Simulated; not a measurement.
A calculation on GeS₂ (I-42d, No. 122; start mp-7582) returned lattice constant a 5.457 Å, lattice parameter c 9.282 Å, equilibrium volume per atom 23.03 Å³/atom.

Which level of theory produced these numbers?
A. LDA
B. PBE
C. PBEsol
D. PBE-D3(BJ)

D, PBE-D3(BJ)

The others give: PBEsol 5.596 Å, 8.996 Å, 23.48 Å³/atom; LDA 5.371 Å, 9.158 Å, 22.01 Å³/atom; PBE 5.802 Å, 9.098 Å, 25.52 Å³/atom.

Unless a cell is named, each level is at its own relaxed cell (LDA 22.01, PBE 25.52, PBE-D3(BJ) 23.03, PBEsol 23.48 Å³/atom).

Caveats: the relaxation could not lower the start's symmetry, so the cell can be a saddle point above a distorted one (PBEsol, LDA, PBE, PBE-D3(BJ)). The program's density-functional and Hartree–Fock values are scalar-relativistic unless marked +SOC, with PAW data made under PBE.

A start named mp-… is a Materials Project structure, which can be a computed phase never made.
